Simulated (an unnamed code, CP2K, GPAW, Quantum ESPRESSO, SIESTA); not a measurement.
**Code comparison for Pt3Ti (P1, 4 atoms in the cell)**

Self-consistent single point.

```xyz
4
Lattice="3.9200 0.0000 0.0000 0.0000 3.9200 0.0000 0.0000 0.0000 3.9200" Properties=species:S:1:pos:R:3 pbc="T T T"
Ti    -0.0247     0.0539     0.0502
Pt     0.0401     1.9149     1.9288
Pt     1.9144     0.0402     1.9319
Pt     1.9903     1.9110     0.0092
```

Shared settings, as the unnamed code writes them: kpoints.mp_grid.grid = 5 5 5; scf.occupations.method = gaussian; scf.occupations.width = 0.0073 Ry. Potentials and cutoffs stand in the table.

| code | model | pressure (GPa) | largest force (eV/Å) | cutoff |
|---|---|---|---|---|
| unnamed code | PBEsol, PAW files made with PBE | -2.38 | 1.357 | default |
| CP2K | PBEsol, GPW, DZVP-MOLOPT-SR-GTH basis, GTH-PBE potentials (GTH_POTENTIALS) | -1.75 | 1.457 | grid 600 Ry |
| Quantum ESPRESSO | PBEsol, PSlibrary ultrasoft (PBE) pseudopotentials | -0.26 | 1.455 | 60 Ry |
| GPAW | PBEsol, GPAW PAW datasets PBEsol (made by gpaw-setup) | -2.10 | 1.340 | 850 eV |
| SIESTA | GGA PBEsol, numerical atomic orbitals DZP, PseudoDojo PBEsol standard norm-conserving potentials (rewritten from UPF to PSML) | -2.33 | 1.674 | grid 350 Ry |

Size of the force on each atom (eV/Å): Sizes of forces hide their directions.

```tsv
code	Ti1	Pt2	Pt3	Pt4
unnamed code	0.481	1.108	1.357	0.865
CP2K	0.550	1.197	1.457	0.942
Quantum ESPRESSO	0.526	1.189	1.455	0.936
GPAW	0.493	1.097	1.340	0.861
SIESTA	0.638	1.369	1.674	1.120
```

On the unnamed code's run: spin-orbit coupling is off. Spin polarisation is off.

The spread over the programs that give each value: pressure within 2.12 GPa; largest force within 0.334 eV/Å.

CP2K and SIESTA use small atom-centred bases, whose incompleteness enters pressures, forces and empty levels differently from a plane-wave cutoff. The unnamed code's pressure is given at a fixed set of plane waves, as the other plane-wave codes print theirs; with its correction for the finite basis it is -2.31 GPa. In the pressure, Quantum ESPRESSO (by 1.85) lies more than 1 GPa from the median of the plane-wave programs. In the force vectors, CP2K (by 0.101), Quantum ESPRESSO (by 0.098) and SIESTA (by 0.320) lie more than 0.08 eV/Å from the median of the plane-wave programs.

The starting cell has typed, rounded lattice constants, without a prior relaxation at this level. Its atoms were displaced at random from the sites of space group no. 221.

Keys are those of the unnamed code.
